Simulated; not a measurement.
Starting structure for CH3 on the 1x1 (10-10) surface of wurtzite AlN (cut with top plane Al + N), one in a 1x1 cell, started at the site 'hollow Al-Al-N-N'.

Host crystal: wurtzite AlN, with a band gap (PBE, scalar-relativistic without spin-orbit coupling).

```
CELL_PARAMETERS angstrom
      3.13025     0.00000     0.00000
      0.00000     5.01816     0.00000
      0.00000     0.00000    28.50000
ATOMIC_POSITIONS crystal
  Al 0.50000 0.02241 0.35083
  N  0.50000 0.37314 0.34316
  Al 0.00000 0.48987 0.37024
  N  0.00000 0.87145 0.37292
  Al 0.00000 0.99850 0.43815
  N  0.00000 0.37756 0.43675
  Al 0.50000 0.49439 0.46754
  N  0.50000 0.87668 0.46832
  Al 0.50000 0.99439 0.53246
  N  0.50000 0.37668 0.53168
  Al 0.00000 0.49850 0.56185
  N  0.00000 0.87756 0.56325
  Al 0.00000 0.98987 0.62976
  N  0.00000 0.37145 0.62708
  Al 0.50000 0.52241 0.64917
  N  0.50000 0.87314 0.65684
  C  0.06864 0.68066 0.69263
  H  0.39769 0.68066 0.70561
  H  0.90412 0.85842 0.70561
  H  0.90412 0.50290 0.70561
```

Method: PBE (plane waves to 420 eV, PAW).

Set-up: 20 atoms, 8.9 Å thick at the start under the adsorbate (thin: gaps and levels are the slab's own); mesh 6x4x1; 0.01 eV smearing; dipole correction on; 8 atoms held, the rest relaxed; no symmetry held; spin-polarised, no spin-orbit, no U, no dispersion correction. Held atoms (counted from 1): 1, 2, 3, 4, 5, 6, 7, 8.

Task: Which atoms move most when this structure relaxes, how far, and what energy is gained?

Result: the energy falls by 5.11 eV. The run ends with a moment of 1.0 μB a cell. At the end it is bonded to Al. In PBE it is, or lies within 0.03 eV of, the lowest of the starts that converged. Moves over a fifth of the largest (Å, atoms counted from 1):

| atom | Δx | Δy | Δz |
|---|---|---|---|
| H19 | 1.28 | -1.48 | 1.20 |
| H18 | 1.25 | -1.47 | 1.12 |
| C17 | 1.30 | -1.38 | 1.04 |
| H20 | 1.29 | -1.44 | 0.82 |

Path of the relaxation:

```json
[
 {"step": "1", "E − E_final (eV)": "5.112"},
 {"step": "4", "E − E_final (eV)": "1.528"},
 {"step": "6", "E − E_final (eV)": "0.872"},
 {"step": "9", "E − E_final (eV)": "0.296"},
 {"step": "11", "E − E_final (eV)": "0.141"},
 {"step": "14", "E − E_final (eV)": "0.029"},
 {"step": "16", "E − E_final (eV)": "0.003"},
 {"step": "20", "E − E_final (eV)": "0.000"}
]
```
